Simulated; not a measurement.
```
CELL_PARAMETERS angstrom
      0.00000     2.95516     2.74452
      2.95516     0.00000     2.74452
      2.95516     2.95516     0.00000
ATOMIC_POSITIONS crystal
  Ge 0.00000 0.00000 0.00000
  Ge 0.25000 0.25000 0.25000
```

These are PBE with spin-orbit coupling, rigid bands (plane waves, PAW) values and carry that method's errors. Condition of this run: biaxial stress in (001) of -4.2 GPa (compression positive) (the target of the relaxation). How the cell was made: cell and atoms relaxed with PBEsol, then loaded as said.

Is this a good metal at this level?

No. No gap shows, but r2SCAN opens one on the same cell, so the missing gap may be the functional's error (that test had no spin-orbit coupling). N(E_F) = 0.083 states/eV a cell at 300 K and the Drude plasma energy along the best axis is 1.23 eV, several times under that of a simple or noble metal.
